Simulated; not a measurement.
# SnTe, response to strain

Consider SnTe in the rock salt structure (space group Fm-3m, No. 225; a = 6.4092 Å). Axes: x, y, z lie along the cube axes.

Strains are applied to the cell and any free atomic positions relax; under biaxial strain the out-of-plane vector relaxes too.

Levels (PAW): PBE (420 eV, no SOC); r2SCAN (500 eV, without spin-orbit coupling).

The base cell above is that of PBE; each level relaxes its own structures.

Notes on the quantities. energy relative to the base: free energy F.

| case | energy relative to the base, PBE | energy relative to the base, r2SCAN |
|---|---|---|
| biaxial strain +3.11 %, plane normal [001], relaxed out of plane | +21 meV/atom | +22 meV/atom |
| biaxial strain −4.05 %, plane normal [110], relaxed out of plane | +32 meV/atom | +34 meV/atom |
| biaxial strain +0.19 %, plane normal [110], relaxed out of plane | +0.1 meV/atom | +0.1 meV/atom |
| uniaxial strain ε_zz = −4.03 % | +23 meV/atom | ___ |
| tensor shear ε_xz = +0.39 % | +0.1 meV/atom | ___ |

Q: Some entries are withheld; estimate them.

A: 
- uniaxial strain ε_zz = −4.03 %, energy relative to the base, r2SCAN: +24 meV/atom
- tensor shear ε_xz = +0.39 %, energy relative to the base, r2SCAN: +0.1 meV/atom

The two levels differ by at most about 2.2 meV/atom. They put the cases in the same order.

A biaxial case was relaxed in a doubled cell and then solved in the primitive one. Whether these cells are dynamically stable was not tested. The final runs are not spin-polarised.
